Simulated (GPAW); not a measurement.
GPAW 25.7.0, DFT, PBE, plane waves, PAW datasets of gpaw-data 1.0.1: diamond, atoms displaced, 2 atoms. Basis and mesh were picked for this test and aren't claimed converged.

```json
{
 "cell": "2.52, 2.52, 2.52 Å; 60, 60, 60°",
 "distance_to_the_nearest_atom": "1.48 to 1.48 Å",
 "task": "scf",
 "mode.name": "pw",
 "mode.ecut": "500 eV",
 "xc": "PBE",
 "k mesh": "10×10×10",
 "kpts.gamma": "true",
 "occupations.name": "fermi-dirac",
 "occupations.width": "0.001 eV",
 "convergence.density (electrons an electron)": "1e-05",
 "maxiter": "150",
 "parallel.kpt": "1",
 "parallel.band": "4",
 "parallel.domain": "1",
 "parallel.sl_auto": "false",
 "parallel.augment_grids": "true",
 "eigensolver.name": "dav (default)",
 "eigensolver.niter": "2 (default)",
 "mixer.backend": "pulay (default)",
 "mixer.method": "separate (default)",
 "mixer.beta": "0.05 (default)",
 "mixer.nmaxold": "5 (default)",
 "mixer.weight": "50 (default)",
 "convergence.eigenstates (eV² an electron)": "4e-08 (default)",
 "convergence.energy (eV an electron)": "0.0005 (default)",
 "k-points after symmetry": "504",
 "bands": "8",
 "electrons": "8",
 "plane_waves": "302",
 "coarse_grid": "14*14*14",
 "symmetry_operations": "1"
}
```

Hardware: AMD EPYC (Zen 5), 96 cores on 1 socket, no SMT, 12 L3 cache groups.

Run on 4 ranks, it takes 19 s from launch to exit:

```bash
OMP_NUM_THREADS=1 mpirun -np 4 gpaw python run.py
```

From its output:

```
cores: 4
OMP_NUM_THREADS: 1
Symmetries present (total): 1
504 k-points in the irreducible part of the Brillouin zone
Wave functions: Plane wave expansion
  Cutoff energy: 500.000 eV
  Number of coefficients (min, max): 272, 302
  ScaLapack parameters: grid=1x1, blocksize=None
   Davidson(niter=2)
  Coarse grid: 14*14*14 grid
  Fine grid: 28*28*28 grid
  Method: separate
  Backend: pulay
  Linear mixing parameter: 0.05
  old densities: 5
  Damping of long wavelength oscillations: 50
  Calculator: 24.42 MiB
Total number of cores used: 4
Domain decomposition: 1 x 1 x 1
                      2 x 2 x 1 (xc only)
Parallelization over states: 4
Number of atoms: 2
Number of atomic orbitals: 8
Number of bands in calculation: 8
Number of valence electrons: 8
...
Timing:                              incl.     excl.
-----------------------------------------------------------
Forces:                              0.065     0.065   0.4%
Hamiltonian:                         0.030     0.000   0.0%
 Atomic:                             0.007     0.007   0.0%
  XC Correction:                     0.000     0.000   0.0%
 Calculate atomic Hamiltonians:      0.000     0.000   0.0%
 Communicate:                        0.000     0.000   0.0%
 Initialize Hamiltonian:             0.000     0.000   0.0%
 Poisson:                            0.000     0.000   0.0%
 XC 3D grid:                         0.023     0.023   0.1%
LCAO initialization:                 4.085     0.005   0.0%
 LCAO eigensolver:                   0.176     0.002   0.0%
  Calculate projections:             0.002     0.002   0.0%
  DenseAtomicCorrection:             0.009     0.009   0.0%
  Distribute overlap matrix:         0.001     0.001   0.0%
  Orbital Layouts:                   0.016     0.016   0.1%
  Potential matrix:                  0.120     0.120   0.7%
  Sum over cells:                    0.026     0.026   0.1%
 LCAO to grid:                       2.376     2.376  13.2%
 Set positions (LCAO WFS):           1.527     0.200   1.1%
  Basic WFS set positions:           0.000     0.000   0.0%
  Basis functions set positions:     0.000     0.000   0.0%
  P tci:                             0.282     0.282   1.6%
  ST tci:                            1.037     1.037   5.8%
  mktci:                             0.007     0.007   0.0%
PWDescriptor:                        0.038     0.038   0.2%
SCF-cycle:                          13.415     0.139   0.8%
 Davidson:                          12.720     2.724  15.1%
  Apply H:                           0.834     0.737   4.1%
   HMM T:                            0.097     0.097   0.5%
  Subspace diag:                     1.997     0.204   1.1%
   calc_h_matrix:                    0.994     0.556   3.1%
    Apply H:                         0.438     0.382   2.1%
     HMM T:                          0.057     0.057   0.3%
   diagonalize:                      0.498     0.498   2.8%
   rotate_psi:                       0.300     0.300   1.7%
  calc. matrices:                    4.883     4.089  22.7%
   Apply H:                          0.795     0.705   3.9%
    HMM T:                           0.090     0.090   0.5%
  diagonalize:                       1.143     1.143   6.3%
  rotate_psi:                        1.139     1.139   6.3%
 Density:                            0.308     0.000   0.0%
  Atomic density matrices:           0.098     0.098   0.5%
  Mix:                               0.012     0.012   0.1%
  Multipole moments:                 0.001     0.001   0.0%
  Pseudo density:                    0.197     0.197   1.1%
   Symmetrize density:               0.000     0.000   0.0%
 Hamiltonian:                        0.173     0.002   0.0%
  Atomic:                            0.139     0.139   0.8%
   XC Correction:                    0.000     0.000   0.0%
  Calculate atomic Hamiltonians:     0.004     0.004   0.0%
  Communicate:                       0.000     0.000   0.0%
  Poisson:                           0.001     0.001   0.0%
  XC 3D grid:                        0.028     0.028   0.2%
 Orthonormalize:                     0.075     0.009   0.1%
  calc_s_matrix:                     0.022     0.022   0.1%
  inverse-cholesky:                  0.014     0.014   0.1%
  projections:                       0.017     0.017   0.1%
  rotate_psi_s:                      0.014     0.014   0.1%
Set symmetry:                        0.006     0.006   0.0%
Other:                               0.370     0.370   2.1%
-----------------------------------------------------------
Total:                                        18.009 100.0%
```

Each time is the median wall time of two to five repeats, run one at a time on the otherwise empty machine; start-up is included. Processes are pinned to neighbouring cores unless said otherwise. Build: conda-forge: Open MPI, OpenMP, OpenBLAS, FFTW, ScaLAPACK, ELPA. Other compilers and libraries give other times. Scratch files lie in a memory file system.

Problem. Read the timing block: which change would cut the largest part, on the same cores and with the result kept within 1.0 meV/atom in energy, 10 meV/Å in forces (largest component)?

Solution. The largest part is the band solver (Davidson, Orthonormalize), 67 % of the time from launch to exit. One change that relieves it (others may too): going from parallel.kpt = 1, parallel.band = 4 to parallel.kpt = 4, parallel.band = 1, the fastest among the values tried that keep the result: 19 s to 6.1 s (3.1× as fast). The largest move is in the band solver (Davidson, Orthonormalize): 13 s to 3.5 s. These two results differ by: energy under 0.001 meV/atom, forces (largest component) under 0.001 meV/Å. Others tried: parallel.kpt = 2, parallel.band = 2 (10 s); parallel.kpt = 2, parallel.band = 1, parallel.domain = 2 (10 s); parallel.kpt = 1, parallel.band = 1, parallel.domain = 4 (16 s); parallel.kpt = 1, parallel.band = 2, parallel.domain = 2 (18 s).
